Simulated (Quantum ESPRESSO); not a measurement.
Quantum ESPRESSO 7.5, DFT, PBE, plane waves, SSSP 1.1.2 efficiency PBE: hBN sheet, 2x2, atoms displaced (B4N4), 8 atoms. Basis and mesh were picked for this test and aren't claimed converged.

```yaml
cell: 5.01, 5.01, 20.00 Å; 90, 90, 120°
distance_to_the_nearest_atom: 1.40 to 1.44 Å
task: scf
k mesh: 3×3×1
ecutwfc: 45 Ry
ecutrho: 360 Ry
occupations: fixed
conv_thr: 8e-09 Ry
tprnfor: true
tstress: false
k-point pools (-nk): 2
mixing_mode: plain (default)
mixing_beta: 0.7 (default)
mixing_ndim: 8 (default)
k-points computed: 5
bands: 16
electrons: 32
G-vectors of the density: 338341
FFT grid: 60×60×240
```

One run each.

All on 8 ranks. Base settings, kept where nothing else is said: diago_david_ndim = 2 (default), diagonalization = david (default), diago_rmm_ndim = 4 (default), diago_rmm_conv = false (default), diago_full_acc = false (default), diago_cg_maxiter = 20 (default) (diago_thr_init not set). The settings tried:
- diago_full_acc = true
- diagonalization = rmm-davidson, diago_rmm_conv = true
- diagonalization = rmm-davidson
- diagonalization = rmm-davidson, diago_rmm_ndim = 6
- diago_david_ndim = 4
- diago_david_ndim = 3
- diagonalization = rmm-paro
- diagonalization = rmm-davidson, diago_rmm_ndim = 2
- diagonalization = cg, diago_cg_maxiter = 5
- the base settings
- diagonalization = cg
- diago_thr_init = 1e-05
- diagonalization = paro

### Question
Predict which of these converge in the fewest SCF iterations.

### Answer
Fewest SCF iterations, with those close behind: diagonalization = paro (9); diago_david_ndim = 3 (12); diago_david_ndim = 4 (12); diagonalization = cg, diago_cg_maxiter = 5 (12). Most among those that reach the base run's result: diagonalization = rmm-davidson, diago_rmm_ndim = 6 (20). All converged.

| setting | SCF iterations | end |
|---|---|---|
| diagonalization = paro | 9 | converged |
| diago_david_ndim = 3 | 12 | converged |
| diago_david_ndim = 4 | 12 | converged |
| diagonalization = cg, diago_cg_maxiter = 5 | 12 | converged |
| diagonalization = cg | 13 | converged |
| diagonalization = rmm-davidson | 13 | converged |
| diagonalization = rmm-davidson, diago_rmm_conv = true | 13 | converged |
| diagonalization = rmm-paro | 14 | converged |
| diago_thr_init = 1e-05 | 14 | converged |
| the base settings | 15 | converged |
| diago_full_acc = true | 15 | converged |
| diagonalization = rmm-davidson, diago_rmm_ndim = 2 | 16 | converged |
| diagonalization = rmm-davidson, diago_rmm_ndim = 6 | 20 | converged |

An iteration's cost differs between solvers, so these counts don't give the time.
